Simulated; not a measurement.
# Al on a Ni site (surface) in a 3x3 cell of the 1x1 (111) surface of fcc Ni, ferromagnetic

Computed with PBE (plane waves to 420 eV, PAW).

Slab: 36 atoms, 6.0 Å thick at the start (thin: gaps and levels are the slab's own); k 5x5x1, smearing 0.1 eV, dipole-corrected; 9 atoms held, the rest relaxed; held to the start's symmetry, so lower structures may exist; spin-polarised, no spin-orbit, no U.

```yaml
formation energy against fcc Al, fcc Ni, ferromagnetic: -1.68 eV
work_function_of_the_top_face: 5.02 eV
change_of_the_work_function: -0.057 eV
change_of_the_step_from_the_bottom_to_the_top_vacuum_level_against_the_clean_slab: -0.043 eV
energy_released_by_relaxation: 0.049 eV
magnetic_moment_of_the_cell: 21.95 μB
outward_move_of_the_Al_atom_from_the_Ni_site_of_the_clean_slab: 0.14 Å
```
